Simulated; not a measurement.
Start from Li (space group R-3m, No. 166; relaxed with 0.1 eV smearing).

```yaml
crystal:
  lattice:
    - [1.52786, 0.88211, 7.50328]
    - [-1.52786, 0.88211, 7.50328]
    - [0.00000, -1.76422, 7.50328]
  atoms:
    - { symbol: Li, position: [0.77776, 0.77776, 0.77776] }
    - { symbol: Li, position: [0.22224, 0.22224, 0.22224] }
    - { symbol: Li, position: [0.00000, 0.00000, 0.00000] }
```

Cartesian axes are those of the cell as printed.

The values are results of DFT with PBEsol, PAW potentials and a 420 eV plane-wave cutoff, no spin-orbit coupling, not measurements.

Strains are applied to the cell and any free atomic positions relax; under biaxial strain the out-of-plane vector relaxes too; under stress the whole cell relaxes.

One change was made to it. Results:

The volume per atom grows by 1.89 Å³, from 20.22 Å³ to 22.11 Å³; the energy grows by 20 meV/atom.

**Question.** Which of these changes matches the shifts?
A. biaxial strain −2.27 %, plane normal [001], relaxed out of plane
B. uniaxial stress, 3 GPa tension along z
C. isotropic strain −2.42 %
D. uniaxial strain ε_zz = +2.02 %

**Answer.** B, uniaxial stress, 3 GPa tension along z. For comparison, the energy relative to the base in the other runs: uniaxial strain ε_zz = +2.02 % gives +0.7 meV/atom; isotropic strain −2.42 % gives +4.8 meV/atom; biaxial strain −2.27 %, plane normal [001], relaxed out of plane gives +2.2 meV/atom.

Stability under load was not tested beyond the relaxation. This is not the structure that Li has at room temperature and ambient pressure.
